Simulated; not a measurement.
An input for Pb-slab alone, frozen as in the stack:

Input:
```yaml
crystal:
  lattice:
    - [3.617733969, 0.0, 0.0]
    - [-1.808866984, 3.133049521, 0.0]
    - [0.0, 0.0, 32.391]
  atoms:
    - { symbol: Pb, position: [0.0, 0.0, 0.464665164] }
    - { symbol: Pb, position: [0.666666667, 0.333333333, 0.550559038] }
    - { symbol: Pb, position: [0.333333333, 0.666666667, 0.64108959] }
    - { symbol: Pb, position: [0.0, 0.0, 0.726114244] }
  symmetry: { detect: true }
basis:
  ecutwfc: 420
  ecutrho_ratio: 4
  xc_grid: 2
kpoints:
  mp_grid: { grid: [15, 15, 1] }
hamiltonian:
  xc: pbe
  dispersion: none
  pseudopotentials: { kind: paw }
scf:
  n_extra_bands: 16
  occupations: { method: fermi_dirac, width: 0.05 }
output:
  forces: true
  eigenvalues: true
efield:
  axis: 3
  dipole_correction: true
```

The numbers are results of PBE (plane waves to 420 eV, PAW), not measurements. Scalar-relativistic, without spin–orbit coupling. Its k-point mesh 15×15×1, Fermi–Dirac width 0.05 eV. A dipole correction is on.

**Question.** Write the closing report of this run, without the band table and long remarks, to eight decimals at most.

**Answer.** 
```
SCF converged after 7 iterations
Free energy (F): -47625.289995 eV
Harris-Foulkes:  -47625.289995 eV  (|F-HF|=8.94e-9)
Internal energy: -47625.271142 eV  (E = F + TS)
E sigma→0 (E₀):  -47625.280568 eV
Entropy (-TS):   -0.018853 eV (-4.713 meV/atom)
Fermi energy:    1.031912 eV
Dipole field:    D = -0.000182 V/Å  (p = -0.000369 e·Å, saw-weighted, corrected)
Work function:   Φ+ = 3.8695 eV   Φ− = 3.8636 eV
Levels:          The Fermi level and band energies are counted from a zero that moves with the ramp; work functions are not
--- Per-component energies (eV) ---
  E_band       = -697.294665
  E_kinetic    = 1151.196904
  E_local      = -62748.988528  (includes V_loc(G=0)·N_el)
  E_nonlocal   = 1397.963206
  E_hartree    = 30683.626423
  E_xc         = -880.680616
  E_vxc        = -526.591231  (∫ρ·V_xc dr)
  E_paw        = -41621.728485  (= ΣΔE_a)
  E_vpaw       = -1338.142285  (= ΣTr[D̂ρ^β])
  E_aug_tail   = 0.000196  (compensation charges beyond the density's cutoff)
  E_efield     = 0.000000  (sawtooth field / dipole correction)
  E_vefield    = 0.000072  (∫n·V_field dr)
  E_ewald      = 24393.339759
  E_smearing   = -0.018853  (= −TS)
  E_closure    = 0.000000  (closes the sum)
  Σ components = -47625.289995   (vs F -47625.289995, Δ=0.00e0)
--- Forces (eV/Å), atoms counted from 1 ---
  atom   1  Pb    0.00000000    0.00000000     0.04525087
  atom   2  Pb     0.00000000     0.00000000    -0.03991938
  atom   3  Pb    0.00000000    0.00000000    -0.00458364
  atom   4  Pb     0.00000000     0.00000000    -0.00074907
  max |Σ_I F_I| component: 1.22e-6 eV/Å
```

Cost: around 40 core-seconds (rough).
